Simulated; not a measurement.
Step 4 of the relaxation of Ge on the Si site (broken-bond start) in alpha quartz, charge 0: positions (Å) and forces (eV/Å). Method: PBE, PAW (plane waves to 420 eV). 2×2×2 Γ-centred k-points, no spin polarisation. The relaxation began from the geometry relaxed at the charge before, with small random moves. Other starts of this defect can end lower.

```
72
Lattice="10.0423 0.0000 0.0000 -5.0211 8.6968 0.0000 0.0000 0.0000 11.0190" Properties=species:S:1:pos:R:3:forces:R:3 pbc="T T T"
Ge    -1.1740     2.0210     1.8507    0.0897    0.0372    0.0370
Si     2.4164     0.0272     3.6746    0.0472   -0.0232   -0.0190
Si     1.3871     2.2812     0.0072   -0.0647    0.0384    0.0103
O     -1.1922     3.2883     3.0663   -0.0572   -0.1209   -0.0376
O      0.4483     1.7695     1.2404   -0.0932   -0.0017   -0.0073
O      1.4489     1.1262     4.3779   -0.0340    0.0395   -0.0233
O      0.8045     3.6676     4.8231   -0.0142   -0.0367    0.0262
O      3.3530     0.7118     2.5299   -0.0143    0.0032    0.0078
O      2.8685     2.5500     0.6271    0.0308    0.0206    0.0056
Si    -1.2158     2.0464     7.3487   -0.0279   -0.0050    0.0161
Si     2.3922     0.0118     9.1685   -0.0017    0.0027    0.0107
Si     1.2947     2.2802     5.5149   -0.0253    0.0055    0.0028
O     -1.0797     3.1941     8.4952   -0.0008   -0.0138    0.0175
O      0.2146     1.7764     6.6258    0.0278    0.0086    0.0071
O      1.4514     1.1319     9.8760    0.0002    0.0082    0.0125
O      0.8063     3.6490    10.3624   -0.0023   -0.0317   -0.0072
O      3.3535     0.7105     8.0579   -0.0076   -0.0128   -0.0161
O      2.7246     2.5605     6.2292    0.0010   -0.0020   -0.0115
Si    -3.7282     6.4467     1.8488   -0.0192   -0.0140   -0.0121
Si    -0.1544     4.3634     3.7062    0.1646    0.0852   -0.0671
Si    -1.2288     6.6066    -0.0102   -0.0050    0.0117    0.0227
O     -3.5458     7.5957     2.9842   -0.0314    0.0086    0.0084
O     -2.3142     6.1500     1.1097    0.0114   -0.0068    0.0092
O     -1.0653     5.5131     4.3955   -0.0273    0.0004   -0.0053
O     -1.6483     8.0571     4.8170   -0.0057    0.0050    0.0036
O      0.7999     5.0129     2.5492   -0.0806   -0.0412    0.0123
O      0.2027     6.8746     0.7101    0.0114   -0.0249   -0.0162
Si    -3.7258     6.4435     7.3452   -0.0328    0.0114   -0.0067
Si    -0.1436     4.3105     9.2120   -0.0016    0.0328    0.0131
Si    -1.1903     6.6680     5.5295   -0.0128    0.0019    0.0276
O     -3.6106     7.6305     8.4525    0.0033   -0.0119    0.0051
O     -2.2859     6.1969     6.6380    0.0387   -0.0040   -0.0161
O     -1.1060     5.4270     9.8957    0.0072   -0.0244   -0.0089
O     -1.6942     7.9862    10.2873   -0.0051    0.0040    0.0018
O      0.7937     5.0007     8.0773    0.0203    0.0058   -0.0179
O      0.2476     6.8907     6.2553    0.0017    0.0104   -0.0277
Si     3.8714     2.0825     1.8273    0.0655   -0.0309   -0.0479
Si     7.3561    -0.0492     3.7123    0.0112    0.0626    0.0917
Si     6.3269     2.2731    -0.0350   -0.0100    0.0222   -0.0594
O      3.9491     3.2512     2.9561    0.0073   -0.0054    0.0263
O      5.3444     1.8051     1.1780   -0.0716    0.0003    0.0726
O      6.4438     1.1476     4.3377    0.0666   -0.0626   -0.0519
O      5.8354     3.6803     4.8120    0.0109   -0.0161    0.0220
O      8.4318     0.5034     2.6122   -0.1149    0.1622   -0.1538
O      7.8293     2.5561     0.5377    0.0661   -0.1232    0.1266
Si     3.8144     2.0946     7.3421    0.0138    0.0100    0.0239
Si     7.3810    -0.0064     9.1902    0.0404   -0.0019    0.0575
Si     6.3214     2.2877     5.4975   -0.0044    0.0336    0.0319
O      3.9354     3.2789     8.4540    0.0011   -0.0137   -0.0078
O      5.2421     1.8121     6.6197    0.0033   -0.0002   -0.0044
O      6.3872     1.1069     9.8447    0.0179    0.0165    0.0080
O      5.7872     3.6587    10.3289    0.0434   -0.0081   -0.0335
O      8.3361     0.6650     8.0543   -0.0146   -0.0015   -0.0062
O      7.7528     2.5374     6.2262   -0.0003   -0.0066   -0.0171
Si     1.2703     6.4007     1.8435    0.0167    0.0604    0.0015
Si     4.8860     4.3649     3.6811   -0.0230    0.0110   -0.0420
Si     3.7916     6.6493     0.0242   -0.0022    0.0483   -0.0145
O      1.3636     7.5748     2.9739   -0.0009   -0.0955    0.0262
O      2.7141     6.1444     1.1379   -0.0020    0.0025    0.0096
O      3.9104     5.4617     4.3815   -0.0079    0.0013    0.0252
O      3.1701     7.9543     4.9272    0.0634    0.0275   -0.0999
O      5.8219     5.0722     2.5581    0.0359   -0.0140   -0.0078
O      5.2224     6.9322     0.7420   -0.0038    0.0027    0.0078
Si     1.3055     6.3746     7.3812   -0.0054    0.0051    0.0470
Si     4.8819     4.3802     9.1835   -0.0020   -0.0175    0.0669
Si     3.7725     6.5820     5.5548   -0.0434    0.0018   -0.0057
O      1.4432     7.5380     8.5106   -0.0183   -0.0336   -0.0107
O      2.7490     6.0488     6.7045   -0.0080    0.0218   -0.0277
O      3.9446     5.5104     9.8863   -0.0160   -0.0237    0.0074
O      3.2929     8.0461    10.3656   -0.0073   -0.0227   -0.0308
O      5.8607     5.0645     8.0764    0.0048    0.0109   -0.0114
O      5.2267     6.8810     6.2156   -0.0040    0.0093    0.0221
```

The cell's energy here lies 0.037 eV above the relaxed end, reached after 6 steps.
